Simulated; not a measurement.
Start of a relaxation of (MgS)1/(ZnSe)3 zinc blende (001) superlattice on GaAs (MgS held in this type, which need not be the stable form):

```xyz
8
Lattice="4.0642 0.0000 0.0000 0.0000 4.0642 0.0000 0.0000 0.0000 11.4156" Properties=species:S:1:pos:R:3 pbc="T T T"
Mg     0.0000     0.0000     0.0000
S      2.0321     0.0000     1.4142
Zn     2.0321     2.0321     2.8369
Se     0.0000     2.0321     4.2681
Zn     0.0000     0.0000     5.6993
Se     2.0321     0.0000     7.1305
Zn     2.0321     2.0321     8.5617
Se     0.0000     2.0321     9.9929
```

All values below come from PBE (plane waves to 420 eV, PAW). No spin–orbit coupling. Its k-point mesh 6×6×2, Fermi–Dirac width 0.01 eV.

Held fixed: cell quantities a, b, angles; free forces relaxed under 0.02 eV/Å.

Task: What does it relax into, and how much energy is released?

Result: The energy falls by 0.097 eV, and the end has space group Pmm2, which the start had and the run cannot lower.

```xyz
8
Lattice="4.0642 0.0000 0.0000 0.0000 4.0642 0.0000 0.0000 0.0000 11.3975" Properties=species:S:1:pos:R:3 pbc="T T T"
Mg     0.0000     0.0000     0.1133
S      2.0321     0.0000     1.5178
Zn     2.0321     2.0321     2.8028
Se     0.0000     2.0321     4.2260
Zn     0.0000     0.0000     5.6545
Se     2.0321     0.0000     7.0789
Zn     2.0321     2.0321     8.5118
Se     0.0000     2.0321     9.9354
```
